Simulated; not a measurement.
The parent structure is CaF2 in the fluorite structure (space group Fm-3m, No. 225; a = 5.4204 Å). Axes: x, y, z lie along the cube axes.

Method: PBEsol, without spin-orbit coupling, earlier PAW set.

A first run, uniaxial strain ε_yy = −1.31 %, gives secant values C11 ≈ 170 GPa and C12 ≈ 49 GPa from its stress. A second run applies biaxial strain −1.45 %, plane normal [001], relaxed out of plane.

**Question.** What does linear elasticity predict for −ε⊥/ε∥ in the second run, and what does the run give?

**Answer.** Linear elasticity: 2 C12/C11 = 0.58. The run gives 0.58; any difference comes from nonlinear terms at these strains and numerical noise.

No phonon test of stability was made.
